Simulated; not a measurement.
Start from TiC in the rock salt structure (space group Fm-3m, No. 225; relaxed with 0.1 eV smearing).

```
TiC
1.0
    0.00000     2.16654     2.16654
    2.16654     0.00000     2.16654
    2.16654     2.16654     0.00000
Ti C
1 1
Direct
  0.00000   0.00000   0.00000
  0.50000   0.50000   0.50000
```

Cartesian axes are those of the cell as printed.

Computed with PBE, PAW, 420 eV (no SOC).

Modification: uniaxial strain ε_zz = +0.50 %, all other strain components held at zero; the atoms relax in the strained cell.

Question: What does the calculation give for the energy relative to the base and stress after the change?

Answer: The energy grows by 0.4 meV/atom; the stress (xx, yy, zz, yz, xz, xy; compression positive) comes out as (-0.6, -0.6, -2.5, 0.0, 0.0, 0.0) GPa.

No phonon test of stability was made. The final runs are not spin-polarised.
